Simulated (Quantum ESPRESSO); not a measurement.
Quantum ESPRESSO run on Li (Im-3m, 1 atom in the cell): self-consistent single point.

Method: PBEsol, PseudoDojo standard norm-conserving (PBESOL) pseudopotentials (plane waves; Quantum ESPRESSO).

The change in words: lattice scaled by 0.98; K_POINTS: automatic 13 13 13 0 0 0 → automatic 10 10 10 0 0 0. Reference geometry:
```
CELL_PARAMETERS angstrom
      1.75023     1.75023     1.75023
     -1.75023     1.75023     1.75023
     -1.75023    -1.75023     1.75023
ATOMIC_POSITIONS crystal
  Li 0.00000 0.00000 0.00000
```

Reference input (self-consistent single point, DFT, PBEsol, plane waves, PseudoDojo standard norm-conserving (PBESOL) pseudopotentials): ecutwfc = 75 Ry; occupations = smearing; smearing = gaussian; degauss = 0.0073499 Ry; potentials = {Li: Li.upf}; K_POINTS = automatic 13 13 13 0 0 0; conv_thr = 1e-09 Ry; mixing_beta = 0.4. This run's input differs from it in these lines:

```diff
@@ -10,3 +10,3 @@
    ibrav = 3,
-   celldm(1) = 6.6149296075,
+   celldm(1) = 6.4826298815,
    nat = 1,
@@ -27,3 +27,3 @@
 K_POINTS automatic
-13 13 13  0 0 0
+10 10 10  0 0 0
```

Output (repeated stretches shortened):

```
     Self-consistent Calculation

     iteration #  1     ecut=    75.00 Ry     beta= 0.40

---- Real-time Memory Report at c_bands before calling an iterative solver
            51 MiB given to the printing process from OS
            19 MiB allocation reported by mallinfo(arena+hblkhd)
------------------

     Threshold (ethr) on eigenvalues was too large:
     Diagonalizing with lowered threshold

---- Real-time Memory Report at c_bands before calling an iterative solver
            51 MiB given to the printing process from OS
            20 MiB allocation reported by mallinfo(arena+hblkhd)
------------------

   [... lines left out ...]

---- Real-time Memory Report at c_bands before calling an iterative solver
            57 MiB given to the printing process from OS
            24 MiB allocation reported by mallinfo(arena+hblkhd)
------------------

     total energy              =     -14.30813497 Ry
     estimated scf accuracy    <          1.2E-09 Ry

     iteration #  6     ecut=    75.00 Ry     beta= 0.40

---- Real-time Memory Report at c_bands before calling an iterative solver
            57 MiB given to the printing process from OS
            24 MiB allocation reported by mallinfo(arena+hblkhd)
------------------
     End of self-consistent calculation

     the Fermi energy is     0.9934 ev

!    total energy              =     -14.30813497 Ry
     estimated scf accuracy    <          6.9E-10 Ry
     smearing contrib. (-TS)   =      -0.00030827 Ry
     internal energy E=F+TS    =     -14.30782671 Ry

     convergence has been achieved in   6 iterations

     Forces acting on atoms (cartesian axes, Ry/au):

     atom    1 type  1   force =     0.00000000    0.00000000    0.00000000

     Total force =     0.000000     Total SCF correction =     0.000000

          total   stress  (Ry/bohr**3)                   (kbar)     P=        0.74
   0.00000504   0.00000000  -0.00000000            0.74        0.00       -0.00
   0.00000000   0.00000504   0.00000000            0.00        0.74        0.00
  -0.00000000   0.00000000   0.00000504           -0.00        0.00        0.74

   JOB DONE.
```

The run converged in 6 iterations. Against the reference run the free energy goes up by 5.3 meV/atom and the pressure goes from -0.74 to 0.07 GPa. The rise in energy is an artefact of the change of k-mesh, not an effect of the compression: with a negative pressure over nearly the whole step, compression at a fixed, converged mesh would lower the energy.

The starting cell has typed, rounded lattice constants, without a prior relaxation at this level. Its lattice was rescaled by up to half a per cent. For this run, on top of that: lattice scaled by 0.98.
